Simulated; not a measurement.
Surface dipole of N on the unreconstructed (100) surface of rock-salt TiC (top plane C + Ti) against coverage, at the site 'top C', the lowest in the largest cell among the sites where it stayed whole and in place in three cells or more (slabs this thin don't tell apart sites within some 0.05 eV). Each cell holds one N; the change of the work function counts from the clean slab in the same cell, the adsorption energy from ½ N2(g) (no zero-point or thermal terms).

Calculation: PBE (plane waves to 420 eV, PAW).

Slabs of 4 planes (6.6 Å), the lower half held, dipole-corrected, Fermi-Dirac smearing 0.1 eV, no spin-orbit coupling.

```json
[
 {"area an adsorbate A (Å²)": "84.5", "k-mesh": "4x4", "Δφ (eV)": "0.10", "E_ads (eV)": "0.13", "height (Å)": "1.20", "moment of the cell (μB)": "0.00"},
 {"area an adsorbate A (Å²)": "37.6", "k-mesh": "5x5", "Δφ (eV)": "0.41", "E_ads (eV)": "0.23", "height (Å)": "1.18", "moment of the cell (μB)": "0.00"},
 {"area an adsorbate A (Å²)": "18.8", "k-mesh": "5x10", "Δφ (eV)": "0.97", "E_ads (eV)": "0.06", "height (Å)": "1.22", "moment of the cell (μB)": "0.00"},
 {"area an adsorbate A (Å²)": "9.4", "k-mesh": "10x10", "Δφ (eV)": "2.25", "E_ads (eV)": "0.41", "height (Å)": "1.28", "moment of the cell (μB)": "0.00"}
]
```

Question: Work out the dipole that each adsorbate adds along the outward normal, from the Helmholtz relation, and say how it changes with coverage.

Answer: A sheet of dipoles p at n = 1/A per area shifts the vacuum level, Δφ = −e n p/ε₀, so p = −ε₀ A Δφ/e with ε₀ = 0.005526 e/(V·Å) and 1 e·Å = 4.803 D. A = 84.5 Å²: p = -0.047 e·Å = -0.22 D. A = 37.6 Å²: p = -0.085 e·Å = -0.41 D. A = 18.8 Å²: p = -0.101 e·Å = -0.48 D. A = 9.4 Å²: p = -0.117 e·Å = -0.56 D. The dipole points into the surface at the lowest coverage (positive end inward, raising the work function) and reaches 250 % of that size in the densest layer.

Topping's model of dipoles that weaken each other is not fitted: it wants three cells n × n with a clear dipole that keeps its sign and shrinks with coverage.

Binding. From the thinnest to the densest layer E_ads moves by 0.28 eV: binding is weaker in the densest layer, and the rows between don't fall in order. The slabs are thin and the meshes differ from cell to cell, which leaves some hundredths of an eV open.
